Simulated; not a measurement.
Al2Cu, pressure series

The parent structure is Al$_{2}$Cu (space group Fm-3m, No. 225; a = 5.727 Å; a fluorite-type cell from a computed database, not the stable tetragonal θ phase of Al$_{2}$Cu, I4/mcm).

Cell and atoms are relaxed at each pressure.

All numbers come from PBEsol, no SOC.

Notes on the quantities. enthalpy: H = E + PV relative to the base's energy.

```csv
change,density,enthalpy,shortest interatomic distance
base,4.16 g/cm³,–,2.480 Å
pressure −2 GPa,(withheld),-0.20 eV/atom,2.496 Å
pressure −1 GPa,4.12 g/cm³,-0.10 eV/atom,2.488 Å
pressure 0.3 GPa,4.17 g/cm³,+0.03 eV/atom,2.477 Å
pressure 0.7 GPa,4.18 g/cm³,+0.07 eV/atom,2.474 Å
pressure 1.5 GPa,4.21 g/cm³,+0.15 eV/atom,(withheld)
pressure 3 GPa,4.27 g/cm³,+0.29 eV/atom,2.457 Å
pressure 5 GPa,(withheld),+0.48 eV/atom,2.444 Å
pressure 7.5 GPa,(withheld),+0.71 eV/atom,2.428 Å
pressure 10 GPa,4.50 g/cm³,+0.94 eV/atom,2.414 Å
```

Task: Fill in the withheld entries from the trend.

Result: 
- pressure −2 GPa, density: 4.07 g/cm³
- pressure 1.5 GPa, shortest interatomic distance: 2.468 Å
- pressure 5 GPa, density: 4.34 g/cm³
- pressure 7.5 GPa, density: 4.42 g/cm³

Load acts through the strain it causes; cell and atoms are relaxed under it. Whether these cells are dynamically stable was not tested. No other phases were tried under pressure. The base started in I4/mmm and relaxed to Fm-3m at this level. All final runs are without spin polarisation.
